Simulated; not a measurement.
Surface: C(100) 2x1 dimer surface, 2 rows of 3 dimers, 6 layers, bottom layer H-capped and fixed; cell 10.1 x 7.5 Å; about 4 Å thick over the host's atoms, 24 atoms held. Computed with PBE-D3(BJ) (plane waves to 420 eV, PAW). k mesh 1 x 2 x 1. The slab states were run without spin polarisation. No Hubbard U. A thicker slab, a larger cell or a denser mesh can move such energies by a tenth of an eV or more. Electronic energies at 0 K: ends relaxed, saddle points by climbing-image NEB or a search from the band's top, no zero-point energy. The ends were relaxed from one prepared geometry each.

Elementary step: the adsorbed fragment of DMZ loses a further alkyl to the nearest free site, starting from the product of an earlier step (DMZ dissociates at its Zn-C bond, Zn on C and C on C (intradimer)).

Top of the path, atoms near the reaction:

```
atom     x (Å)  y (Å)  z (Å)
------  ------  -----  -----
C(0)     1.188  0.631  6.246
C(1)     2.586  0.629  6.283
C(2)     0.706  1.905  5.579
C(3)     3.054  1.893  5.587
C(4)     1.883  1.900  4.581
C(5)     4.397  1.888  4.701
C(14)    1.090  3.144  6.372
C(15)    2.587  3.144  6.354
C(16)    0.706  4.382  5.579
C(17)    3.054  4.395  5.587
C(18)    1.883  4.388  4.581
C(19)    4.397  4.400  4.701
C(20)    1.884  3.144  3.767
C(28)    1.188  5.657  6.246
C(29)    2.586  5.659  6.283
C(44)    5.737  1.899  5.549
C(56)    6.082  3.144  6.373
C(58)    5.737  4.389  5.549
Zn(a0)   4.840  3.143  7.827
C(a1)   -1.769  3.144  7.848
H(a2)   -2.104  2.251  8.392
H(a3)   -0.664  3.144  7.803
H(a4)   -2.104  4.037  8.392
C(a5)    2.898  3.142  8.315
H(a6)    3.639  3.138  9.241
H(a7)    2.334  4.060  8.483
H(a8)    2.329  2.228  8.480
```

A partial Hessian moves only the atoms 3, 14, 15, 17, 56, a0, a5, a6; the rest stay at rest.

Question: What modes does it give at the top, and is this a first-order saddle within these atoms?

Answer: 665i, 100, 120, 261, 536, 608, 709, 730, 771, 796, 845, 851, 898, 916, 923, 933, 937, 996, 1030, 1060, 1093, 1139, 1165, 2143 cm^-1. One clearly imaginary mode, so it is.

Question: At the start the same atoms give 107, 138, 236, 546, 552, 597, 699, 702, 712, 810, 832, 863, 867, 917, 922, 945, 987, 1038, 1041, 1075, 1154, 1215, 1329, 3023 cm^-1. What is the zero-point correction to the barrier, and the harmonic (Vineyard) prefactor?

Answer: Zero-point correction -0.11 eV, half the sum of the real modes at the top less that at the start, which turns the barrier of 1.58 eV into 1.48 eV. Prefactor about 3e+13 per second, the product of the start's frequencies over that of the top's real ones, within this small set of atoms; it goes with the uncorrected barrier, not with the corrected one.

Here DMZ is dimethylzinc.
